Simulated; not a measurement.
Response to strain in CdIn2Te4

Start from CdIn2Te4 (space group I-4, No. 82).

```yaml
crystal:
  lattice:
    - [-3.11691, 3.11691, 6.20999]
    - [3.11691, -3.11691, 6.20999]
    - [3.11691, 3.11691, -6.20999]
  atoms:
    - { symbol: Cd, position: [0.00000, 0.00000, 0.00000] }
    - { symbol: In, position: [0.50000, 0.50000, 0.00000] }
    - { symbol: In, position: [0.75000, 0.25000, 0.50000] }
    - { symbol: Te, position: [0.36157, 0.41904, 0.50245] }
    - { symbol: Te, position: [0.58096, 0.08341, 0.94253] }
    - { symbol: Te, position: [0.91659, 0.85912, 0.49755] }
    - { symbol: Te, position: [0.14088, 0.63843, 0.05747] }
```

Strains are applied to the cell and any free atomic positions relax.

Level of theory: PBEsol/PAW, without spin-orbit coupling.

Notes on the quantities. pressure: mean of the normal stresses, compression positive.

| variant | width of the top valence band | electron mass | pressure |
|---|---|---|---|
| base | 1.03 eV | 0.12 mₑ along c, 0.073 mₑ across (at Γ) | 0.0 kbar |
| isotropic strain −3.00 % | 1.30 eV | 0.19 mₑ along c, 0.065 mₑ across (at Γ) | 32.0 kbar |
| isotropic strain −2.25 % | 1.23 eV | 0.16 mₑ along c, 0.066 mₑ across (at Γ) | 22.2 kbar |
| isotropic strain −1.50 % | 1.17 eV | 0.14 mₑ along c, 0.067 mₑ across (at Γ) | 13.7 kbar |
| isotropic strain −0.75 % | 1.10 eV | 0.13 mₑ along c, 0.070 mₑ across (at Γ) | 6.3 kbar |

Spin-orbit coupling, missing from the scalar runs, can matter with Te. The levels and masses belong to the bands next to the band gap. Effective masses come from finite differences of ±0.01 Å⁻¹. No phonon test of stability was made.
